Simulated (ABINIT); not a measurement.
**How far to go with the plane-wave cutoff: Re (P-3m1, 2 atoms in the cell)**

```xyz
2
Lattice="1.3731 -2.3783 0.0000 1.3731 2.3783 0.0000 0.0000 0.0000 4.4377" Properties=species:S:1:pos:R:3 pbc="T T T"
Re     1.3731     0.7928     1.1594
Re     1.3731    -0.7928     3.3283
```

Method: PBE, norm-conserving pseudopotentials (PseudoDojo nc-sr-05 PBE standard) (plane waves; ABINIT).

Base settings: pseudos = [Re.upf]; ecut = 72 Ry; ixc = 11; occopt = 7; tsmear = 0.1 eV; ngkpt = 5 5 3; nshiftk = 1; shiftk = 0 0 0; potentials = PseudoDojo nc-sr-05 PBE standard; nband = 21.

The mesh stays at the base's, so the ladder's end is converged at best in this setting alone.

Only quantities that move along the ladder and can be compared are tabulated.

The count of work is k-points × plane waves × bands × iterations; it is no time. 

The starting cell has typed, rounded lattice constants, without a prior relaxation at this level. Its lattice was rescaled by up to half a per cent. One atom was moved a little off its site on purpose. Spin polarisation is off. In the base run, with a pressure of about 10 GPa the cell is away from its equilibrium volume at this level. Without a gap this mesh is coarse (it stands for a supercell whose shortest vector is 13 Å).

| ecut | free energy less the last step's (meV/atom) | pressure (GPa) | largest difference of a force vector from the last step's (eV/Å) | count of work / last |
|---|---|---|---|---|
| 26 Ry | 3740.25 | -83.28 | 0.051 | 0.055 |
| 28 Ry | 2840.53 | -66.11 | 0.070 | 0.060 |
| 32 Ry | 1651.11 | -44.25 | 0.010 | 0.073 |
| 40 Ry | 467.36 | -14.00 | 0.005 | 0.10 |
| 50 Ry | 55.87 | 5.02 | 0.004 | 0.16 |
| 64 Ry | 3.80 | 9.96 | 0.001 | 0.21 |
| 72 Ry | 3.11 | 9.98 | 0.000 | 0.27 |
| 86 Ry | 1.91 | 10.00 | 0.000 | 0.36 |
| 108 Ry | 1.29 | 9.97 | 0.001 | 0.50 |
| 144 Ry | 0.32 | 9.97 | 0.000 | 0.77 |
| 172 Ry | 0.00 | 9.98 | 0.000 | 1.0 |

Coarsest ecut that holds the free energy within 1 meV/atom of the last step, with all finer ones: 144 Ry; the step before is off by 1.3 meV/atom.

Coarsest ecut that holds the forces within 0.02 eV/Å of the last step, with all finer ones: 32 Ry, at 0.073 of the last step's count of work; the step before is off by 0.070 eV/Å.

Coarsest ecut that holds the pressure within 0.2 GPa of the last step, with all finer ones: 64 Ry, at 0.21 of the last step's count of work; the step before is off by 5.0 GPa.

At the lowest cutoff the pressure lies 93.3 GPa under the last step's, the usual sign of Pulay stress in an incomplete plane-wave basis.
